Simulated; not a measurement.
```
CELL_PARAMETERS angstrom
      4.02460     0.00000     0.00000
      0.00000     4.02460     0.00000
      0.00000     0.00000    31.85979
ATOMIC_POSITIONS crystal
  Sr 0.00000 0.00000 0.99958
  O  0.50000 0.50000 0.99951
  Ti 0.50000 0.50000 0.06051
  O  0.50000 0.00000 0.06051
  O  0.00000 0.50000 0.06051
  Sr 0.00000 0.00000 0.12144
  O  0.50000 0.50000 0.12151
  Ti 0.50000 0.50000 0.18225
  O  0.50000 0.00000 0.18141
  O  0.00000 0.50000 0.18141
  Ba 0.00000 0.00000 0.24530
  O  0.50000 0.50000 0.24548
  Ti 0.50000 0.50000 0.30837
  O  0.50000 0.00000 0.30834
  O  0.00000 0.50000 0.30834
  Ba 0.00000 0.00000 0.37144
  O  0.50000 0.50000 0.37144
  Ti 0.50000 0.50000 0.43445
  O  0.50000 0.00000 0.43445
  O  0.00000 0.50000 0.43445
  Ba 0.00000 0.00000 0.49749
  O  0.50000 0.50000 0.49749
  Ti 0.50000 0.50000 0.56051
  O  0.50000 0.00000 0.56051
  O  0.00000 0.50000 0.56051
  Ba 0.00000 0.00000 0.62353
  O  0.50000 0.50000 0.62354
  Ti 0.50000 0.50000 0.68657
  O  0.50000 0.00000 0.68657
  O  0.00000 0.50000 0.68657
  Ba 0.00000 0.00000 0.74958
  O  0.50000 0.50000 0.74958
  Ti 0.50000 0.50000 0.81265
  O  0.50000 0.00000 0.81268
  O  0.00000 0.50000 0.81268
  Ba 0.00000 0.00000 0.87572
  O  0.50000 0.50000 0.87554
  Ti 0.50000 0.50000 0.93877
  O  0.50000 0.00000 0.93961
  O  0.00000 0.50000 0.93961
```

All values below come from PBE (plane waves to 420 eV, PAW). Spin–orbit coupling is left out; the runs are not spin-polarised; PBE gaps are too small against experiment. Its k-point mesh 6×6×1, Fermi–Dirac width 0.01 eV.

**Question.** This cell holds two materials in layers. Name them, and give its gap.

**Answer.** A (001) superlattice of 2 unit cells of SrTiO3 and 6 of BaTiO3 (both in the cubic perovskite type), in-plane lattice that of KTaO3; the cell holds Sr2O24Ti8Ba6 (BaTiO3 held in this type, which need not be the stable form; untilted and non-polar, as the cell's symmetry holds it, where a distortion can lie lower).
* **strain of bulk SrTiO3 held on this lattice, in plane and along the normal**: +2.24 %, then -1.30 %
* **PBE gap of the superlattice over the mesh and listed points off it**: 1.75 eV
